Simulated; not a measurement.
# (MgO)1/(ZnO)7 wurtzite (10-10) superlattice on GaN (MgO held in this type, which need not be the stable form)

A (10-10) superlattice of 1 layers of MgO and 7 of ZnO (both in the wurtzite type), in-plane lattice that of GaN; the cell holds Mg2O16Zn14 (MgO held in this type, which need not be the stable form).

Calculation: PBE (plane waves to 420 eV, PAW). No spin–orbit coupling; PBE gaps are too small against experiment. Its k-point mesh 7×5×1, Fermi–Dirac width 0.01 eV.

| Item | Result |
|---|---|
| period | 23.04 Å |
| in-plane lattice vector | 3.218 Å |
| strain of bulk ZnO held on this lattice, in plane and along the normal | -1.87 and -0.95 %, then +1.53 % |
| PBE gap of the superlattice over the mesh and listed points off it | 0.89 eV |

```yaml
crystal:
  lattice:
    - [3.21813, 0.00000, 0.00000]
    - [0.00000, 5.24372, 0.00000]
    - [0.00000, 0.00000, 23.03914]
  atoms:
    - { symbol: Mg, position: [0.00000, 0.00210, 0.99975] }
    - { symbol: O, position: [0.00000, 0.38118, 0.00029] }
    - { symbol: Mg, position: [0.50000, 0.50210, 0.04174] }
    - { symbol: O, position: [0.50000, 0.88118, 0.04121] }
    - { symbol: Zn, position: [0.50000, 0.99843, 0.12362] }
    - { symbol: O, position: [0.50000, 0.38052, 0.12327] }
    - { symbol: Zn, position: [0.00000, 0.49597, 0.16698] }
    - { symbol: O, position: [0.00000, 0.87839, 0.16684] }
    - { symbol: Zn, position: [0.00000, 0.99647, 0.24895] }
    - { symbol: O, position: [0.00000, 0.37766, 0.24890] }
    - { symbol: Zn, position: [0.50000, 0.49672, 0.29193] }
    - { symbol: O, position: [0.50000, 0.87777, 0.29211] }
    - { symbol: Zn, position: [0.50000, 0.99660, 0.37420] }
    - { symbol: O, position: [0.50000, 0.37763, 0.37394] }
    - { symbol: Zn, position: [0.00000, 0.49664, 0.41701] }
    - { symbol: O, position: [0.00000, 0.87768, 0.41730] }
    - { symbol: Zn, position: [0.00000, 0.99661, 0.49936] }
    - { symbol: O, position: [0.00000, 0.37764, 0.49905] }
    - { symbol: Zn, position: [0.50000, 0.49661, 0.54214] }
    - { symbol: O, position: [0.50000, 0.87764, 0.54245] }
    - { symbol: Zn, position: [0.50000, 0.99664, 0.62449] }
    - { symbol: O, position: [0.50000, 0.37768, 0.62420] }
    - { symbol: Zn, position: [0.00000, 0.49660, 0.66730] }
    - { symbol: O, position: [0.00000, 0.87763, 0.66756] }
    - { symbol: Zn, position: [0.00000, 0.99672, 0.74957] }
    - { symbol: O, position: [0.00000, 0.37777, 0.74938] }
    - { symbol: Zn, position: [0.50000, 0.49647, 0.79255] }
    - { symbol: O, position: [0.50000, 0.87766, 0.79260] }
    - { symbol: Zn, position: [0.50000, 0.99597, 0.87452] }
    - { symbol: O, position: [0.50000, 0.37839, 0.87466] }
    - { symbol: Zn, position: [0.00000, 0.49843, 0.91788] }
    - { symbol: O, position: [0.00000, 0.88052, 0.91823] }
```
